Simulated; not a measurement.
**Response to strain in ZnO**

Start from ZnO in the wurtzite structure (space group P6_3mc, No. 186; a = 3.279 Å, c = 5.294 Å). Axes: x lies along a and z along c of the hexagonal cell.

Strains are applied to the cell and any free atomic positions relax.

Calculations: PBE, without spin-orbit coupling.

Candidates:
(a) uniaxial strain ε_xx = −2.40 %
(b) uniaxial strain ε_xx = −1.80 %
(c) uniaxial strain ε_xx = −0.60 %

Notes on the quantities. energy relative to the base: free energy F.

Order them by energy relative to the base, highest first.

(a) uniaxial strain ε_xx = −2.40 % (+4.2 meV/atom), (b) uniaxial strain ε_xx = −1.80 % (+2.4 meV/atom), (c) uniaxial strain ε_xx = −0.60 % (+0.3 meV/atom)

No phonon test of stability was made.
